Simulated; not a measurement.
SnO: response to strain

The parent structure is SnO in the litharge type structure (space group P4/nmm, No. 129; a = 3.837 Å, c = 4.759 Å; layered, stacked along the Cartesian z axis). Axes: x, y, z lie along a, b, c of the conventional cell.

Strains are applied to the cell and any free atomic positions relax; under biaxial strain the out-of-plane vector relaxes too.

Computed with an electronic-structure code, PBE-D3(BJ), PAW, cutoff 420 eV, spin-orbit coupling left out.

Notes on the quantities. pressure: mean of the normal stresses.

```tsv
case	pressure	shortest interatomic distance
base	0.0 GPa	224.1 pm
biaxial strain −0.73 %, plane normal [001]	0.8 GPa	223.4 pm
biaxial strain −0.38 %, plane normal [001]	0.4 GPa	223.8 pm
biaxial strain +1.80 %, plane normal [001]	-1.9 GPa	225.9 pm
isotropic strain +1.97 %	-2.6 GPa	226.4 pm
isotropic strain +5.69 %	-5.7 GPa	230.5 pm
uniaxial strain ε_xx = −0.65 %	0.4 GPa	223.6 pm
uniaxial strain ε_yy = +4.26 %	-2.4 GPa	224.7 pm
tensor shear ε_yz = +1.38 %	0.0 GPa	223.8 pm
```

Beyond what the load breaks, stability against distortions was not tested. No other phases were tried; the real material may already have changed phase under such loads. All final runs are without spin polarisation.
